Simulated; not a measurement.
Base system: InAgTe2 in the chalcopyrite structure (space group I-42d, No. 122; a = 6.3535 Å, c = 12.6374 Å).

All numbers come from LDA, PAW, 420 eV (no SOC).

For the base:

| Quantity | Value |
|---|---|
| Pressure | 0.0 GPa |

Modification: the cell is scaled by 0.9850 in all directions; the atoms relax in the strained cell.

### Question
Where do the three highest valence levels at Γ lie in the strained cell, relative to its own VBM?

### Answer
The valence-band top at Γ (three highest levels, from the VBM) comes out as 0.00, -0.06, -0.06 eV.

### Question
Predict the new energy relative to the base.

### Answer
The energy grows by 11 meV/atom.

### Question
What does the calculation give for the pressure after the change?

### Answer
The pressure (mean of the normal stresses, compression positive) goes from zero to 2.5 GPa.

With Te present, leaving out spin-orbit coupling can change the band edges. The levels and masses belong to the bands next to the band gap. Whether these cells are dynamically stable was not tested. All final runs are without spin polarisation. Gaps under 0.05 eV, about the width of the smearing, are given as zero.
